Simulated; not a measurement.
The slab is beta-cristobalite SiO2(100) with geminal silanols, 2x2 cell, lowest Si atoms H-capped and held; cell 10.3 x 10.3 Å; in-plane lattice constant set by hand; about 5 Å thick over its heavy atoms, 20 atoms held. Level of theory: PBE-D3(BJ) (plane waves to 420 eV, PAW). Sampling: 1x1x1 k points. The slab states were run without spin polarisation. Results hold for this slab, coverage and mesh. All energies are electronic energies at 0 K, without vibrations. Relaxed states are local minima reached from one prepared geometry each.

One B2H6 a cell is brought to beta-cristobalite SiO2(100) with geminal silanols. Relaxed result near the molecule:

```
atom   x (Å)   y (Å)   z (Å)
-----  -----  ------  ------
O(36)  1.491  10.331   6.599
H(37)  1.401   9.659   7.295
O(44)  4.072  11.082   6.771
H(45)  3.134  10.820   6.600
O(46)  6.627  10.346   6.640
H(47)  6.456   9.745   7.385
O(50)  4.058   5.893   6.753
H(51)  3.127   5.611   6.573
B(a0)  3.022   7.893   9.275
B(a1)  4.749   8.029   9.250
H(a2)  3.919   7.396   8.443
H(a3)  3.853   8.519  10.088
H(a4)  2.499   6.994   9.864
H(a5)  2.366   8.720   8.707
H(a6)  5.424   7.223   9.819
H(a7)  5.240   8.949   8.659
```

What is the adsorption energy against the free B2H6 and the slab before, and how much of it is dispersion?

-0.31 eV (negative: bound); the D3 term gives -0.19 eV of it. Its closest contact to the surface is H(a7) to H(47) at 1.93 Å.

The cristobalite slab is an idealised model of a hydroxylated silica surface, not a relaxed bulk phase.
